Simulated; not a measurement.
A set of related cells and their band gap.

Cell A: In2HgTe4 (I-4), 7 atoms in the cell, k-point mesh 6×6×6 on the run's own vectors.
```yaml
crystal:
  lattice:
    - [6.40692, 0.00000, 0.00000]
    - [0.00000, 6.40692, 0.00000]
    - [-3.20346, -3.20346, 6.34590]
  atoms:
    - { symbol: In, position: [0.25000, 0.75000, 0.50000] }
    - { symbol: In, position: [0.50000, 0.50000, 0.00000] }
    - { symbol: Hg, position: [0.00000, 0.00000, 0.00000] }
    - { symbol: Te, position: [0.41314, 0.36714, 0.27507] }
    - { symbol: Te, position: [0.09207, 0.58686, 0.72493] }
    - { symbol: Te, position: [0.86194, 0.90793, 0.27507] }
    - { symbol: Te, position: [0.63286, 0.13806, 0.72493] }
```

Cell B: CdTe (zinc blende, F-43m), 2 atoms in the cell, k-point mesh 10×10×10 on the run's own vectors.
```yaml
crystal:
  lattice:
    - [0.00000, 3.30963, 3.30963]
    - [3.30963, 0.00000, 3.30963]
    - [3.30963, 3.30963, 0.00000]
  atoms:
    - { symbol: Cd, position: [0.00000, 0.00000, 0.00000] }
    - { symbol: Te, position: [0.25000, 0.25000, 0.25000] }
```

Computed with an electronic-structure code (plane waves, PAW), the program's default PAW set, cutoff 500 eV. The structures are at rest with PBE; other levels are single points on them. Neutral cells; Fermi-Dirac smearing of at most 0.05 eV in the solids, energies taken to zero width. The lattices are those relaxed with PBE, so at other levels the solids can be strained. The structures are the rest points that the relaxations reached, not proven lowest. The runs are scalar-relativistic, without spin-orbit coupling. A dispersion term ran beside these levels; it doesn't touch the electrons. Gaps are highest filled to lowest empty Kohn-Sham level on the run's k-point mesh, states of defects and surfaces included; edges off the mesh make the true gap smaller, and under 0.08 eV counts as none; a gap is called direct where the least direct separation is within 0.02 eV of it.

Predict the band gap (eV) of each cell with r2SCAN.


| cell | r2SCAN |
|---|---|
| A | 0.88 (direct) |
| B | 1.08 (direct) |

With r2SCAN the value of B exceeds that of A by 0.2 eV.

The program is a code for electronic structure.
